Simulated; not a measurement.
Start from ZrO2 (space group P4_2/nmc, No. 137; a = 3.584 Å, c = 5.177 Å). Axes: x, y, z lie along a, b, c of the conventional cell.

The change: tensor shear ε_xy = −1.35 % (engineering shear γ = -0.0270), atoms relaxed at fixed cell.

Levels (PAW): PBEsol (420 eV, without spin-orbit coupling); r2SCAN (500 eV, no spin-orbit coupling); HSE06 (420 eV, without spin-orbit coupling).

One geometry, relaxed with PBEsol, under each level:

```json
[
 {"level": "PBEsol", "band gap": "3.95 eV", "lowest conduction level above the VBM at special points": "Γ 3.95 eV; S 4.40 eV; R 4.51 eV; Z 4.54 eV", "pressure": "0.13 GPa"},
 {"level": "r2SCAN", "band gap": "4.56 eV", "lowest conduction level above the VBM at special points": "Γ 4.56 eV; S 4.97 eV; R 5.08 eV; Z 5.14 eV", "pressure": "3.72 GPa"},
 {"level": "HSE06", "band gap": "___", "lowest conduction level above the VBM at special points": "___", "pressure": "–"}
]
```

Give the withheld HSE06 results.


- HSE06, band gap: 5.66 eV
- HSE06, lowest conduction level above the VBM at special points: Γ 5.66 eV; S 6.11 eV; R 6.24 eV

Single points use the geometry relaxed with PBEsol. Their cutoffs differ, which shifts pressures a little. HSE06 gaps are upper bounds (no full band path). The cells carry an imposed strain or load. Whether these cells are dynamically stable was not tested. This is not the structure that ZrO2 has at room temperature and ambient pressure. k-point labels follow each cell's own Brillouin zone.
